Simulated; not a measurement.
# In on the Zn site (In_Zn) in an ordered model of crystalline InGaZnO4 (ordered Ga and Zn layers)

These are PBE, PAW (plane waves to 420 eV) values and carry that method's errors. A supercell of 189 sites (3×3×1 repeats of a cell of 21 atoms) was used; the energies come from a 2×2×1 Γ-centred sampling of its zone. Site at the start: the Zn site. Energies of charged states are corrected for periodic images (point charge plus alignment at distant sites). Dielectric constants: PBE linear response of the host. Host gap at this level: 1.11 eV. Finite-size and sampling errors can reach tenths of an eV here. PBE underestimates the host's gap, which shifts levels and can delocalise carriers. Spin–orbit coupling is left out; it matters little for this oxide's band edges (O 2p and cation s states). Each state is the lowest found from its start.

Charges with a result: +1, 0, −1. Others weren't obtained, and one of them could lie lower, also by skipping a charge.

```json
[
 {"charge": "+1", "moment (μB)": "not spin-polarised", "point group": "C3v", "largest move off a lattice site (Å)": "0.12", "image correction with alignment (eV)": "0.15"},
 {"charge": "0*", "moment (μB)": "quenched", "point group": "C3v", "largest move off a lattice site (Å)": "0.12", "image correction with alignment (eV)": "–"},
 {"charge": "−1*", "moment (μB)": "not spin-polarised", "point group": "C3v", "largest move off a lattice site (Å)": "0.12", "image correction with alignment (eV)": "–"}
]
```

* At this level the carrier isn't localised at the defect: at charge 0 electrons occupy the conduction band; at charge −1 electrons occupy the conduction band. Such a state is shallow or no state of the defect, and this cell gives it no level.

Point groups are those of the whole cell at tolerances of 0.03 and 0.1 Å ("near" where only the looser one holds); none is given for unsettled states.

Starting moments that weren't kept: charge 0 began with 1 μB and ended with 0.0.

Flagged in the runs: a doubtful potential alignment, a host whose relaxation on this sampling wasn't shown to rest, a strain field that reaches the edge of the cell.

All states together cost roughly 4 core-hours.
